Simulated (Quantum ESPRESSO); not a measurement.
Quantum ESPRESSO run on NaBr (I4mm, 2 atoms in the cell): self-consistent single point.

Level of theory: PBE, PseudoDojo standard norm-conserving (PBE) pseudopotentials (plane waves; Quantum ESPRESSO).

The change in words: 1 x 1 x 1 supercell, one Na atom moved by 0.02 angstrom along z. Reference geometry:
```xyz
2
Lattice="0.0000 2.9701 2.9701 2.9701 0.0000 2.9701 2.9701 2.9701 0.0000" Properties=species:S:1:pos:R:3 pbc="T T T"
Na     0.0000     0.0000     0.0000
Br     2.9701     2.9701     2.9701
```

Reference input (self-consistent single point, DFT, PBE, plane waves, PseudoDojo standard norm-conserving (PBE) pseudopotentials): ecutwfc = 90 Ry; occupations = smearing; smearing = fermi-dirac; degauss = 0.00147 Ry; potentials = {Na: Na.upf, Br: Br.upf}; K_POINTS = automatic 7 7 7 0 0 0; conv_thr = 1e-11 Ry; mixing_beta = 0.7. This run's input differs from it in these lines:

```diff
@@ -29,3 +29,3 @@
 ATOMIC_POSITIONS crystal
-Na    0.0000000000    0.0000000000    0.0000000000
+Na    0.0033670000    0.0033670000   -0.0033670000
 Br    0.5000000000    0.5000000000    0.5000000000
```

Output (repeated stretches shortened):

```
     Self-consistent Calculation

     iteration #  1     ecut=    90.00 Ry     beta= 0.70

     Threshold (ethr) on eigenvalues was too large:
     Diagonalizing with lowered threshold

     total energy              =    -123.11845605 Ry
     estimated scf accuracy    <       0.03170406 Ry

     iteration #  2     ecut=    90.00 Ry     beta= 0.70

     total energy              =    -123.12604004 Ry
     estimated scf accuracy    <       0.00402461 Ry

     iteration #  3     ecut=    90.00 Ry     beta= 0.70

     total energy              =    -123.12683781 Ry
     estimated scf accuracy    <       0.00014611 Ry

   [... 4 blocks of this kind left out ...]

     iteration #  8     ecut=    90.00 Ry     beta= 0.70

     total energy              =    -123.12685826 Ry
     estimated scf accuracy    <          1.9E-11 Ry

     iteration #  9     ecut=    90.00 Ry     beta= 0.70
     End of self-consistent calculation

     the Fermi energy is     2.9564 ev

!    total energy              =    -123.12685826 Ry
     estimated scf accuracy    <          1.9E-12 Ry
     smearing contrib. (-TS)   =       0.00000000 Ry
     internal energy E=F+TS    =    -123.12685826 Ry

     convergence has been achieved in   9 iterations

     Forces acting on atoms (cartesian axes, Ry/au):

     atom    1 type  1   force =     0.00000000    0.00000000   -0.00121893
     atom    2 type  2   force =     0.00000000    0.00000000    0.00121893

     Total force =     0.001724     Total SCF correction =     0.000000

          total   stress  (Ry/bohr**3)                   (kbar)     P=       10.53
   0.00007130  -0.00000000   0.00000000           10.49       -0.00        0.00
  -0.00000000   0.00007130   0.00000000           -0.00       10.49        0.00
   0.00000000   0.00000000   0.00007210            0.00        0.00       10.61

   JOB DONE.
```

The run converged in 9 iterations. Against the reference run the free energy hardly moves (within 1 meV/atom), the pressure stays at 1.05 GPa, the largest force goes from 0.000 to 0.031 eV/Å and the gap on the mesh stays at 4.205 eV.

The starting cell has typed, rounded lattice constants, without a prior relaxation at this level. Its lattice was rescaled by up to half a per cent. For this run, on top of that: 1 x 1 x 1 supercell, one Na atom moved by 0.02 angstrom along z.
